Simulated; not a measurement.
## ZnGeP2, response to strain

Consider ZnGeP₂ in the chalcopyrite structure (space group I-42d, No. 122; a = 5.374 Å, c = 10.625 Å).

Strains are applied to the cell and any free atomic positions relax.

Calculations: LDA, no SOC.

Computed cases, in order: the unstrained base; isotropic strain +0.75 %; isotropic strain +2.25 %; isotropic strain +3.00 %.

Question: Between which two neighbouring cases does the gap turn between direct and indirect?

Answer: Between isotropic strain +0.75 % (1.04 eV, indirect, Γ → M–S (33 % along)) and isotropic strain +2.25 % (0.98 eV, direct at Γ). The whole series: the unstrained base: 1.00 eV, indirect, Γ → M–S (33 % along); isotropic strain +0.75 %: 1.04 eV, indirect, Γ → M–S (33 % along); isotropic strain +2.25 %: 0.98 eV, direct at Γ; isotropic strain +3.00 %: 0.84 eV, direct at Γ.

Stability against distortions was not tested.
